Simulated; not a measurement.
```xyz
18
Lattice="2.7063 0.0000 0.0000 -1.3531 2.3437 0.0000 0.0000 0.0000 39.2503" Properties=species:S:1:pos:R:3 pbc="T T T"
Ru     0.0000     0.0000    -0.0308
Ru     0.0000     3.1249     2.1408
Ru     0.0000     1.5625     4.3653
Ru     0.0000     0.0000     6.5376
Ru     0.0000     3.1249     8.7621
Ru     0.0000     1.5625    10.9337
Ru     0.0000     3.1249    13.0526
Ru     0.0000     1.5625    15.2242
Ru     0.0000     0.0000    17.4487
Ru     0.0000     3.1249    19.6210
Ru     0.0000     1.5625    21.8455
Ru     0.0000     0.0000    24.0171
Ru     0.0000     1.5625    26.1360
Ru     0.0000     0.0000    28.3076
Ru     0.0000     3.1249    30.5321
Ru     0.0000     1.5625    32.7044
Ru     0.0000     0.0000    34.9289
Ru     0.0000     3.1249    37.1005
```

Method: PBE (plane waves to 420 eV, PAW). No spin–orbit coupling; the runs are not spin-polarised. Its k-point mesh 27×27×3, Fermi–Dirac width 0.1 eV.

Question: Which polytype is this, and how does it compare with the cubic form?

Answer: Ru 18R (hcccch), stacking ACBACBCBACBABACBAC, hexagonality 33 %, space group R-3m (a stacking that need not occur in nature); -37 meV/atom against 3C, layer spacing over a = 0.8057 (ideal 0.8165).
